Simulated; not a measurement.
## DyFe2 (Fd-3m, No. 227; structure not from a measured cell)

Method: PBEsol (plane waves, PAW).

Run with plane-wave cutoff 500 eV, 14×14×14 k mesh, Fermi–Dirac smearing 0.1 eV, spin-polarised start, scalar-relativistic PAW data made under PBE.

Cell: relaxed at this level.

For DyFe2 (Fd-3m, No. 227; structure not from a measured cell), the volume per atom is 14.57 Å³/atom and the band gap is none.

Note: the magnetic order was assumed (ferrimagnetic, Dy moments opposite to those of Fe), not searched for or taken from measurement; the relaxation could not lower the start's symmetry, so the cell can be a saddle point above a distorted one; the 4f shell is treated without U or exact exchange, so its levels and filling can be wrong, and with them the volume, which comes out too small here.

Spin–orbit coupling is not included.

It cost roughly 21 core-minutes of CPU time.
